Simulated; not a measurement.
**By hand: formation energy of Sr4C23 (Pm-3n) from the elements**

Consider the formation energy of Sr4C23 (Pm-3n) from the elements. Reaction: 4 Sr (fcc) + 23 C (graphite) → Sr4C23 (Pm-3n). Negative: the products are lower in energy. The value is per atom of the solid.

Sr4C23 (Pm-3n), 54 atoms in the cell; this is a structure built by hand that this text hasn't matched to a measured one. Conventional cell: a = 7.4463 Å, b = 7.4463 Å, c = 7.4463 Å, α = 90.00°, β = 90.00°, γ = 90.00°.

The program with PAW potentials; structures come from PBE+D3(BJ) relaxations, nuclei static, no net charge. The program runs with its default PAW set. Other levels take these structures. The lattices are those relaxed with PBE+D3(BJ), so at other levels the solids can be strained, which adds to the spread. Larger cells are relaxed from a start prepared with the learned potential CHGNet, on a coarser mesh till forces fall under 0.03 eV/Å, which some starts already meet. A dispersion term (D3(BJ), or D4 for r2SCAN) was computed beside these levels and is taken off wherever the name lacks it.

Total energies of the cells in eV, at zero smearing width. They compare only within one column; the weights balance every element.

| cell | atoms | weight | PBE | RPBE |
|---|---|---|---|---|
| Sr4C23 (Pm-3n) | 54 | +1 | -39842.64843 | -39952.20437 |
| Sr (fcc) | 1 | −8 | -3544.21691 | -3551.00275 |
| C (graphite) | 4 | −23/2 | -1003.71719 | -1008.87576 |

PBE: (-39842.64843) − 8 × (-3544.21691) − 23/2 × (-1003.71719) = 53.835 eV; dividing by 54 atoms gives 1.00 eV/atom.

RPBE: (-39952.20437) − 8 × (-3551.00275) − 23/2 × (-1008.87576) = 57.889 eV; dividing by 54 atoms gives 1.07 eV/atom.

What follows from the PBE value: A formula unit of Sr4C23 has 27 atoms, so it forms with 0.9969 × 27 = 26.916 eV, or 2597.0 kJ/mol at 96.485 kJ/mol per eV.
